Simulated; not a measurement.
Start of a relaxation of (CdS)6/(CdSe)6 wurtzite (0001) superlattice on CdSe:

```xyz
24
Lattice="4.3828 0.0000 0.0000 -2.1914 3.7956 0.0000 0.0000 0.0000 41.3575" Properties=species:S:1:pos:R:3 pbc="T T T"
Cd     0.0000     2.5304     0.0000
S      0.0000     2.5304     2.4932
Cd     2.1914     1.2652     3.3155
S      2.1914     1.2652     5.8087
Cd     0.0000     2.5304     6.6310
S      0.0000     2.5304     9.1242
Cd     2.1914     1.2652     9.9465
S      2.1914     1.2652    12.4397
Cd     0.0000     2.5304    13.2619
S      0.0000     2.5304    15.7552
Cd     2.1914     1.2652    16.5774
S      2.1914     1.2652    19.0707
Cd     0.0000     2.5304    19.8929
Se     0.0000     2.5304    22.5831
Cd     2.1914     1.2652    23.4703
Se     2.1914     1.2652    26.1606
Cd     0.0000     2.5304    27.0478
Se     0.0000     2.5304    29.7380
Cd     2.1914     1.2652    30.6252
Se     2.1914     1.2652    33.3154
Cd     0.0000     2.5304    34.2027
Se     0.0000     2.5304    36.8929
Cd     2.1914     1.2652    37.7801
Se     2.1914     1.2652    40.4703
```

Computed with PBE (plane waves to 420 eV, PAW). No spin–orbit coupling. Its k-point mesh 6×6×1, Fermi–Dirac width 0.01 eV.

Held fixed: cell quantities a, b, angles; free forces relaxed under 0.02 eV/Å.

What does it relax into, and how much energy is released?

The energy falls by 0.153 eV, and the end has space group P3m1, which the start had and the run cannot lower.

```xyz
24
Lattice="4.3828 0.0000 0.0000 -2.1914 3.7956 0.0000 0.0000 0.0000 41.1904" Properties=species:S:1:pos:R:3 pbc="T T T"
Cd     0.0000     2.5304     0.0116
S      0.0000     2.5304     2.5886
Cd     2.1914     1.2652     3.3031
S      2.1914     1.2652     5.8801
Cd     0.0000     2.5304     6.5907
S      0.0000     2.5304     9.1688
Cd     2.1914     1.2652     9.8795
S      2.1914     1.2652    12.4582
Cd     0.0000     2.5304    13.1687
S      0.0000     2.5304    15.7474
Cd     2.1914     1.2652    16.4571
S      2.1914     1.2652    19.0352
Cd     0.0000     2.5304    19.7468
Se     0.0000     2.5304    22.4416
Cd     2.1914     1.2652    23.3230
Se     2.1914     1.2652    26.0149
Cd     0.0000     2.5304    26.8992
Se     0.0000     2.5304    29.5903
Cd     2.1914     1.2652    30.4746
Se     2.1914     1.2652    33.1653
Cd     0.0000     2.5304    34.0499
Se     0.0000     2.5304    36.7406
Cd     2.1914     1.2652    37.6257
Se     2.1914     1.2652    40.3167
```
